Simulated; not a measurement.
Surface energy of the (110) surface of NiAl in its 1x1 cell (cut with top plane Al + Ni, bottom plane Al + Ni), outermost plane spacing 2.05 Å in the ideal cut, worked from total energies, which count from the potentials' own zero.

Computed with PBE (plane waves to 420 eV, PAW).

Model: 12-atom slab, Al6Ni6, 10.2 Å thick at the start (thin: gaps and levels are the slab's own), 13x9x1 mesh, Fermi-Dirac 0.1 eV, dipole correction, all atoms relaxed; start symmetry kept, larger cells not searched; no spin (magnetic order not tried), no spin-orbit, no U.

| quantity | value |
|---|---|
| slab, Al6Ni6 | -38268.8606 eV |
| bulk cell, AlNi, on the slab's in-plane mesh | -6378.5299 eV |
| area of one face | 11.831 Å² |

Question: What surface energy follows, as the mean over the slab's two faces?

Answer: the slab holds N = 6 bulk cells, so E(slab) − N·E(bulk) = 2.319 eV. Divided by 2A = 23.66 Å² this is 98.0 meV/Å², and with 1 eV/Å² = 16.02 J/m², γ = 1.57 J/m².
